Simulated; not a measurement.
PBE against r2SCAN: KNbO3, biaxial strain +0.66 %, plane normal [001], relaxed out of plane

Start from KNbO$_{3}$ in the cubic perovskite structure (space group Pm-3m, No. 221; a = 4.027 Å). Axes: x, y, z lie along the cube axes.

(Cell as relaxed with PBE.)

Levels (PAW, earlier PAW set): PBE (420 eV, no spin-orbit coupling); r2SCAN (500 eV, no SOC).

Each level relaxes its own structure.

```csv
base,PBE,r2SCAN
volume per atom,13.06 Å³,12.76 Å³
lattice parameter a,4.027 Å,3.996 Å
band gap,1.53 eV,1.95 eV
```

It is then changed as follows: tensile biaxial strain of 0.66 % in the plane normal to [001], as in epitaxy on a mismatched substrate; the out-of-plane cell vector and the atoms relax.

```tsv
quantity	PBE	r2SCAN
pressure (mean of the normal stresses, compression positive)	-1.80 GPa	[?]
smallest direct gap	2.16 eV	[?]
shift of the gap caused by the change	-0.04 eV	[?]
```

Given the PBE results, estimate those of r2SCAN.


- pressure (mean of the normal stresses, compression positive), r2SCAN: -2.01 GPa
- smallest direct gap, r2SCAN: 2.60 eV
- shift of the gap caused by the change, r2SCAN: -0.04 eV

PBE's pressure lies 0.21 GPa above r2SCAN's; PBE's smallest direct gap lies 0.44 eV below r2SCAN's; the two agree on the shift of the gap caused by the change. Neither level is exact; r2SCAN is the comparison here, not a measurement.

Stability against distortions was not tested. Many cubic perovskites are stable only at high temperature; tilts and polar distortions were not tested. This is not the structure that KNbO3 has at room temperature and ambient pressure.
